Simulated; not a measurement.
Step 4 of a relaxation of a melt-quenched model of amorphous Al$_{28}$O$_{44}$Si. It is a model cell: composition and starting density were chosen by hand, and all elements were melted together.

```xyz
73
Lattice="9.5356 -0.3172 -0.0839 -0.3172 9.3431 -0.0056 -0.0839 -0.0056 9.0804" Properties=species:S:1:pos:R:3 pbc="T T T"
Al     7.6004     1.3829     7.3592
Al     1.2156     5.4834     2.5647
Al     3.8973     1.5590     1.8791
Al     6.6799     0.9432     3.6570
Al     1.6749     0.4330     3.0745
Al     7.7497     4.5179     6.5409
Al     2.0284     8.1276     6.9923
Al     9.3250     2.8289     4.2665
Al     4.9359     2.9239     6.5748
Al     6.8173     5.3241     0.6260
Al     8.0635     7.2256     7.4115
Al     2.8633     5.2339     6.6775
Al     0.7194     6.2060     8.5913
Al     5.2829     6.7888     7.9706
Al     3.8101     0.4141     5.1194
Al     2.5014     3.1012     4.5339
Al     4.7756     0.3441     8.1183
Al     0.0814     6.4460     5.1961
Al     3.4845     7.7081     1.2123
Al     0.6025     3.2270     7.4753
Al     4.1524     4.9962     1.8060
Al     5.0473     5.3315     4.9528
Al     6.4553     3.3032     2.6262
Al     0.3028     0.3218     5.5143
Al     6.7404     8.3761     5.3508
Al     2.8882     2.9271     8.8534
Al     9.1362     7.1673     1.6793
Al     0.3500     0.3770     8.9986
O      4.3823     6.2112     6.5759
O      1.5637     4.6654     7.9961
O      3.4781     9.0894     6.7731
O      4.8400     7.4625     2.4283
O      3.3338     4.6384     4.9908
O      3.1715    -0.1525     2.0054
O      8.3591     3.0239     7.3081
O      5.5695     1.7316     2.4881
O      0.2920     1.3203     3.9963
O      3.8437     2.1444     5.4575
O      1.8015     9.1074     4.7713
O      3.4567     3.4408     1.3882
O      6.8980     5.7370     7.9720
O      2.1569     7.3204     8.6308
O      9.0103     7.4837     8.8744
O      0.3005     9.1694     1.7144
O      1.2587     2.1246     8.7158
O      6.4531     7.9776     7.0726
O      4.6499     8.1740     8.9809
O      0.6506     9.2886     7.2027
O      3.7632     3.7642     7.5622
O      7.1403     8.7007     3.3307
O      7.1745     3.7694     1.1599
O      0.3465     6.8238     3.4138
O      8.2592     0.5943     8.7008
O      1.7215     6.6134     6.0384
O      8.5822     7.6377     5.5301
O      1.0794     2.9262     5.7902
O      0.2153     5.7962     1.1296
O      9.0782     5.7317     7.0694
O      2.8035     1.8489     3.2743
O      6.0781     4.1152     5.8966
O      8.7142     4.5315     4.9723
O      7.5949     2.4862     3.7375
O      3.9479     1.4331     0.0598
O      8.0438     0.6291     5.7876
O      5.3043     4.6097     3.1687
O      6.1951     6.7237     4.4887
O      5.0585     5.6578     0.4269
O      1.1544     3.9657     3.4354
O      5.8441     1.6008     7.3768
O      2.7800     6.0969     1.9870
O      7.3354     6.6387     1.8485
O      5.5609     0.0878     4.7823
Si     6.2961     7.3492     2.9418
```

All values below come from PBE, scalar-relativistic without spin-orbit coupling (plane waves to 420 eV, PAW). Sampling: the zone centre alone; Fermi-Dirac width 0.02 eV; no spin polarisation.

Problem. Give the forces on the atoms.

Solution. 
```
atom     Fx     Fy     Fz
----  -----  -----  -----
Al1    0.00  -0.08   0.04
Al2   -0.01   0.02   0.02
Al3   -0.03   0.04  -0.01
Al4   -0.05  -0.08  -0.12
Al5   -0.04   0.00   0.05
Al6   -0.02  -0.04  -0.03
Al7   -0.04   0.06  -0.03
Al8    0.01  -0.01  -0.02
Al9    0.02  -0.02   0.05
Al10  -0.01   0.02   0.01
Al11  -0.09  -0.08  -0.01
Al12  -0.01  -0.03   0.00
Al13   0.04  -0.02  -0.03
Al14   0.02   0.05   0.02
Al15  -0.03  -0.02   0.04
Al16  -0.04  -0.03   0.01
Al17  -0.05   0.03   0.04
Al18  -0.01  -0.04   0.02
Al19  -0.05   0.04   0.08
Al20  -0.01   0.03   0.02
Al21   0.00   0.02   0.06
Al22   0.02   0.06   0.01
Al23  -0.01   0.07   0.06
Al24  -0.07   0.01   0.01
Al25   0.01   0.05  -0.06
Al26   0.07  -0.04   0.07
Al27  -0.04  -0.06   0.00
Al28  -0.03  -0.02  -0.01
O29    0.00  -0.03  -0.07
O30   -0.04   0.05  -0.07
O31    0.02  -0.06  -0.03
O32   -0.90   0.03  -0.42
O33    0.03   0.07  -0.05
O34    0.18  -0.13   0.06
O35    0.01   0.02   0.01
O36    0.05  -0.07   0.04
O37   -0.06  -0.04   0.05
O38    0.00  -0.01  -0.03
O39    0.06  -0.02   0.00
O40    0.11   0.06  -0.03
O41    0.08   0.08   0.08
O42    0.02   0.04   0.06
O43   -0.11   0.07   0.09
O44   -0.02   0.01   0.00
O45    0.00   0.03  -0.02
O46   -0.04  -0.05   0.01
O47    0.05   0.02   0.05
O48    0.04   0.05  -0.01
O49   -0.02  -0.04  -0.02
O50    0.22   0.63   0.23
O51    0.01   0.03   0.00
O52   -0.08   0.02  -0.01
O53    0.02   0.02  -0.02
O54    0.03   0.01   0.00
O55    0.04   0.02  -0.01
O56    0.05   0.01   0.02
O57   -0.07   0.02   0.05
O58    0.04  -0.01  -0.07
O59   -0.05   0.01  -0.05
O60    0.04   0.02  -0.05
O61   -0.04   0.05  -0.02
O62   -0.03  -0.05  -0.03
O63   -0.04  -0.07  -0.06
O64    0.00  -0.10   0.00
O65   -0.01  -0.06  -0.04
O66   -0.04  -0.22   0.53
O67    0.06   0.00  -0.05
O68   -0.03   0.00  -0.02
O69    0.03   0.01   0.03
O70    0.08   0.01  -0.03
O71    0.39  -0.24  -0.31
O72    0.01   0.07   0.00
Si73   0.36  -0.17  -0.06
```
(forces in eV/Å)
